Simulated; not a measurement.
Step 2 of the relaxation of Ru vacancy + Sc on the Ru site in hcp Ru, charge 0: positions (Å) and forces (eV/Å). Computed with PBE, PAW (plane waves to 420 eV). 4×4×4 shifted k-points, no spin polarisation. The relaxation began from host sites. No random moves were made, so the site's symmetry is held.

```
47
Lattice="8.1642 0.0000 0.0000 0.0000 9.4272 0.0000 0.0000 0.0000 8.5861" Properties=species:S:1:pos:R:3:forces:R:3 pbc="T T T"
Ru    -0.0675     3.1067     3.3069    0.2139    0.2302   -0.3057
Ru     1.3370     0.8417     3.2123    0.1364   -0.0568   -0.1192
Sc     1.2788     3.8224     1.0733   -0.0501   -0.3110    0.0000
Ru     0.0137     1.5445     5.3663   -0.0898   -0.0700    0.0000
Ru    -0.0675     3.1067     7.4257    0.2139    0.2302    0.3057
Ru     1.3370     0.8417     7.5203    0.1364   -0.0568    0.1192
Ru     1.3513     3.9185     5.3663    0.0424    0.1242    0.0000
Ru    -0.0237     6.3290     1.0733    0.2646   -0.2125    0.0000
Ru     0.0029     7.9001     3.2246   -0.0244   -0.3496   -0.0119
Ru     1.3566     5.5209     3.2712    0.0746    0.0511   -0.1738
Ru     1.3518     8.6809     1.0733    0.0819   -0.1135    0.0000
Ru    -0.0185     6.3060     5.3663    0.0610   -0.0139    0.0000
Ru     0.0029     7.9001     7.5081   -0.0244   -0.3496    0.0119
Ru     1.3566     5.5209     7.4614    0.0746    0.0511    0.1738
Ru     1.3671     8.6635     5.3663    0.0064    0.0366    0.0000
Ru     2.8353     1.4803     1.0733   -0.3137    0.4840    0.0000
Ru     2.7230     3.1051     3.2837    0.0915    0.2025   -0.1723
Ru     4.1093     0.7566     3.2377   -0.1188    0.1279   -0.0593
Ru     4.1154     3.9298     1.0733   -0.3500   -0.0452    0.0000
Ru     2.7140     1.5342     5.3663    0.0595   -0.0282    0.0000
Ru     2.7230     3.1051     7.4489    0.0915    0.2025    0.1723
Ru     4.1093     0.7566     7.4949   -0.1188    0.1279    0.0593
Ru     4.0911     3.9308     5.3663    0.0028    0.0923    0.0000
Ru     2.7286     6.3560     1.0733   -0.1081   -0.3241    0.0000
Ru     2.7179     7.8782     3.2230    0.0364   -0.2650   -0.0115
Ru     4.0669     5.4973     3.2160   -0.0082    0.1005   -0.0344
Ru     4.0911     8.6336     1.0733   -0.0131   -0.0470    0.0000
Ru     2.7331     6.2965     5.3663    0.0204    0.0147    0.0000
Ru     2.7179     7.8782     7.5096    0.0364   -0.2650    0.0115
Ru     4.0669     5.4973     7.5166   -0.0082    0.1005    0.0344
Ru     4.0907     8.6337     5.3663   -0.0264   -0.0790    0.0000
Ru     5.4353     1.5403     1.0733    0.1413    0.3194    0.0000
Ru     5.4425     3.1204     3.2332   -0.0846    0.2606   -0.0366
Ru     6.8404     0.8042     3.2162   -0.0650    0.0116   -0.0248
Ru     6.7217     3.9124     1.0733    0.2597    0.1936    0.0000
Ru     5.4572     1.5631     5.3663   -0.0279   -0.0334    0.0000
Ru     5.4425     3.1204     7.4994   -0.0846    0.2606    0.0366
Ru     6.8404     0.8042     7.5164   -0.0650    0.0116    0.0248
Ru     6.8089     3.9358     5.3663   -0.3222    0.1378    0.0000
Ru     5.4747     6.2997     1.0733   -0.0782   -0.3069    0.0000
Ru     5.4553     7.8505     3.2207   -0.0743   -0.0794    0.0223
Ru     6.8130     5.5032     3.2230    0.0459   -0.0460   -0.0454
Ru     6.8287     8.6587     1.0733   -0.0583   -0.0357    0.0000
Ru     5.4470     6.2821     5.3663   -0.0218   -0.0947    0.0000
Ru     5.4553     7.8505     7.5120   -0.0743   -0.0794   -0.0223
Ru     6.8130     5.5032     7.5097    0.0459   -0.0460    0.0454
Ru     6.7963     8.6607     5.3663    0.0719   -0.0650    0.0000
```

The cell's energy here lies 0.10 eV above the relaxed end, reached after 6 steps.
